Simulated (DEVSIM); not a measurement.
Structure: TaN/ZrO2/p-GaSb capacitor, at 400 K.

Layer 1 from the left is ZrO2, thickness (nm) 9.70. Layer 2 from the left is GaSb, thickness (nm) 440, Na (cm⁻³) 3.8e17.

Metal gate on the left, work function 4.4 eV. Fixed charge at the semiconductor interface -1.5e10 cm⁻² (in units of +e); no interface traps.

This is a model device: material constants are rounded textbook-type values typed into the input, and sizes, dopings and lifetimes were drawn at random. Values at 300 K; Nc and Nv go as T^1.5, mobilities as T to minus their exponent, the gap by Varshni's rule with the affinity fixed.

ZrO2: gap (eV) 5.7, affinity (eV) 2.6, permittivity 25. GaSb: gap (eV) 0.726, affinity (eV) 4.06, permittivity 15.7, Nc (cm⁻³) 2.1e17, Nv (cm⁻³) 1.8e19, Varshni α (eV/K) 0.00042, Varshni β (K) 140.

Model (solved in DEVSIM): 1D Poisson equation in equilibrium, Boltzmann statistics, complete ionisation; no quantum confinement or tunnelling. Metal contacts follow the ideal Schottky-Mott rule: no Fermi-level pinning, no interface dipoles.

**Question.** What does the simulation give for the minimum of the low-frequency capacitance, the flat-band voltage?

**Answer.** minimum of the low-frequency capacitance 0.302 μF/cm²; flat-band voltage -0.20 V.
